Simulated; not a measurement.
TeO2 (P2₁2₁2₁, No. 19) was calculated with PBEsol (plane waves, PAW).

Run with plane-wave cutoff 520 eV, 8×8×4 k mesh (along the axes of the cell as run), Fermi–Dirac smearing 0.01 eV, scalar-relativistic PAW data made under PBE.

Computed at the level's own relaxed cell.

Problem. Estimate the band gap, volume per atom, bulk modulus and direct gap at Γ that the calculation returns.

Solution. 
band gap: 2.91 eV
volume per atom: 15.14 Å³/atom
bulk modulus: 23.8 GPa
direct gap at Γ: 3.77 eV

Note: the bulk modulus comes from volumes at which shape and atoms were relaxed.

Spin–orbit coupling is not included.

Computing time: around 80 core-minutes (rough).
